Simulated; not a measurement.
InP: energy against volume

InP (zinc blende, F-43m, 25.763 Å³/atom at rest, cube axes along x, y and z) under an equal strain ε along all three axes. r2SCAN in a plane-wave DFT program (PAW, default set), 500 eV, 10×10×10 Γ-centred mesh, Fermi-Dirac smearing 0.05 eV; ions are relaxed within the symmetry of each cell.

Here V stands for volume and E for E less E0.

```
volume (Å³/atom)  E less E0 (meV/atom)  pressure (GPa)
----------------  --------------------  --------------
23.513                               ?               ?
24.248                           21.23            4.75
24.621                           11.73            3.43
24.998                            5.12            2.21
25.379                            1.26            1.06
25.763                            0.00            0.00
26.152                            1.21           -0.99
26.544                            4.77           -1.90
26.940                           10.55           -2.75
27.340                           18.42           -3.54
```

The 9 complete rows are fitted with the third-order Birch-Murnaghan form, a cubic in V^(-2/3), E against V. With u = V^(-2/3) - 0.1147, the rows have u = 0.0046666, 0.0034579, 0.0022669, 0.0010934, -0.0000601, -0.0011998, -0.0023200, -0.0034240, -0.0045120. Least squares gives E = 0.004 + 114.9·u + 939971·u² + 2163425·u³. Residuals (row less fit): 0.000, 0.000, 0.000, 0.004, 0.000, -0.006, 0.000, 0.006, -0.003; standard error 0.004 (degrees of freedom: 5). Its minimum lies at u = -0.0000611, so V0 = (0.1146389)^(-3/2) = 25.76. There d²E/du² = 1879000 and d³E/du³ = 1.298e7, so B0 = (4/9) × 25.76^(-7/3) × 1879000 × 0.160218 = 68.3 GPa (the last factor turns the table's units into GPa).

Question: Estimate the missing E (V = 23.513); what did the run itself give?

Answer: u = 0.0071413, so E = 0.004 + 114.9 × 0.0071413 + 939971 × 0.0071413² + 2163425 × 0.0071413³ = 49.549 meV/atom. The calculation gives 49.54 meV/atom, 0.009 meV/atom below the prediction (0.0 % of the range of E in the table). The row lies outside the fitted rows, so this is an extrapolation. The fitted rows scatter only by rounding.

Other structures, which can take over under pressure, weren't tried. Rows are the converged runs of the series near zero and its far end; series whose fitted rows scatter by over a few per cent of the range, as at a crossing or softening among them, aren't shown in this form.
